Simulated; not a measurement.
Phonon-limited resistivity of LiPb (Pm-3m) against temperature in μΩ·cm, PBEsol, DFPT electron-phonon coupling, linearised Boltzmann equation, harmonic crystal at a fixed cell.

| T | ρ |
|---|---|
| 50 K | 1.74 |
| 77 K | … |
| 100 K | … |
| 150 K | 6.3 |
| 200 K | 8.6 |
| 250 K | 10.8 |
| 273 K | … |
| 300 K | 13.1 |
| 350 K | 15.3 |

### Question
Some entries are withheld; supply them.

### Answer

- 77 K, ρ: 3.0
- 100 K, ρ: 4.0
- 273 K, ρ: 11.9

A metal at this level (no band gap). Only scattering by harmonic phonons is included (no impurities, grain boundaries, electron-electron scattering or thermal expansion). Spin-orbit coupling is left out, which matters with elements this heavy. The squared frequency of the phonon mode least converged on the k mesh is uncertain by 38 %. Halving the electron mesh (24x24x24) moves the resistivity by up to 15 %. Smearing 0.20 eV; phonons on a 4x4x4 q mesh, which this run doesn't test and which matters most at low temperature.

Formula and space group known from diffraction (Crystallography Open Database), not checked to be the room-temperature form: LiPb (Pm-3m).
